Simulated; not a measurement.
Consider BP in the zinc blende structure (space group F-43m, No. 216; a = 4.5366 Å).

The values are results of r2SCAN, no SOC, not measurements.

Base values:

```
Item                            Value
----------------------------  -------
Gap between the host's bands  1.41 eV
```

It is then changed as follows: 0.0467 holes added to each cell, a density of 2.0×10^21 cm⁻³, with a uniform compensating background at fixed cell and a 300 K Fermi–Dirac width.

Problem. What happens to the Fermi level from band edge?

Solution. The Fermi level relative to the doped band's edge (positive inside the band; to 0.05 eV) is +0.45 eV.

Problem. How does this affect the gap between the host's bands?

Solution. The gap between the host's bands goes up by 0.03 eV (1.41 eV → 1.44 eV).

Charged cell with a jellium background: band edges are those of the host's band count, energies are not comparable with the neutral cell, and many-body gap narrowing is missing. Whether these cells are dynamically stable was not tested.
